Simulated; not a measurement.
TiS2 under a change: Ti → Sn

The parent structure is TiS$_{2}$ in the CdI2 type structure (space group P-3m1, No. 164; a = 3.361 Å, c = 5.522 Å; layered, stacked along the Cartesian z axis).

The change: every Ti is replaced by Sn; the structure is relaxed again.

Method: PBE-D3(BJ)/PAW, without spin-orbit coupling. k-mesh 10×10×6 (Γ-centred); smearing 0.05 eV (Fermi–Dirac), for the changed cell.

- Volume per atom: 22.57 Å³ (base 18.00 Å³)
- Lattice parameter a: 366.9 pm (base 336.1 pm)
- c/a ratio: 1.582 (base 1.643)
- Space group: P-3m1 (No. 164) (base P-3m1 (No. 164))
- Shortest interatomic distance: 258.3 pm (base 240.9 pm)
- Band gap: 1.27 eV (base zero)
- Gap character: indirect, K–Γ (87 % along) → k = (0, 0.400, 1/3) in the run's primitive reciprocal basis (base absent)

Final structure:

```xyz
3
Lattice="3.6694 0.0000 0.0000 -1.8347 3.1778 0.0000 0.0000 0.0000 5.8065" Properties=species:S:1:pos:R:3 pbc="T T T"
Sn     0.0000     0.0000     0.0000
S      0.0000     2.1185     1.4783
S      1.8347     1.0593     4.3282
```

Stability against distortions was not tested. The base started in P3m1 and relaxed to P-3m1 at this level. All final runs are without spin polarisation. The zero or small gap of TiS2 can change with the level of theory.
